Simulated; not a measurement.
Start of a relaxation of CuAl(Se,S)2 alloy cell AlCuSSe (chalcopyrite start), prepared with a machine-learned potential:

```xyz
16
Lattice="5.4951 0.0000 0.0000 0.0000 5.4951 -0.0005 0.0000 -0.0010 10.8392" Properties=species:S:1:pos:R:3 pbc="T T T"
Cu    -0.1462    -0.0061     0.0012
Cu     2.7495     2.6077     5.4186
Cu    -0.1462     2.7534     2.7084
Cu     2.7495     0.1386     8.1301
Al     0.0015     0.1267     5.4167
Al     2.8759     2.7536    -0.0028
Al     2.8759    -0.0063     2.7124
Al     0.0015     2.6196     8.1320
S      1.3717     1.3732     6.7744
S      4.1318     4.1212     1.3545
S      4.1212     1.3716     9.4858
Se     1.3748     4.1247     4.0653
Se     1.3934     1.3737     1.3548
Se     4.1201     4.1207     6.7741
S      4.1212     1.3748     4.0629
Se     1.3748     4.1168     9.4830
```

Method: PBE (plane waves to 420 eV, PAW). Scalar-relativistic, without spin–orbit coupling. Its k-point mesh 4×4×2, Fermi–Dirac width 0.01 eV.

Held fixed: nothing of the cell; free forces relaxed under 0.03 eV/Å.

Q: What does it relax into, and how much energy is released?

A: The energy falls by 0.072 eV, and the end has space group P2, which the start had and the run cannot lower.

```xyz
16
Lattice="5.4930 0.0000 0.0000 0.0000 5.4885 -0.0170 0.0000 -0.0335 10.8359" Properties=species:S:1:pos:R:3 pbc="T T T"
Cu    -0.1431     0.0152    -0.0017
Cu     2.7556     2.5431     5.4148
Cu    -0.1431     2.7206     2.7022
Cu     2.7556     0.1593     8.1216
Al     0.0166     0.0269     5.4171
Al     2.8357     2.7690    -0.0085
Al     2.8357    -0.0331     2.7090
Al     0.0166     2.6755     8.1192
S      1.3132     1.3512     6.7682
S      4.1198     4.1122     1.3418
S      4.1415     1.4094     9.4778
Se     1.3949     4.0787     4.0500
Se     1.4184     1.3679     1.3502
Se     4.1041     4.0954     6.7597
S      4.1415     1.2929     4.0586
Se     1.3949     4.1121     9.4694
```
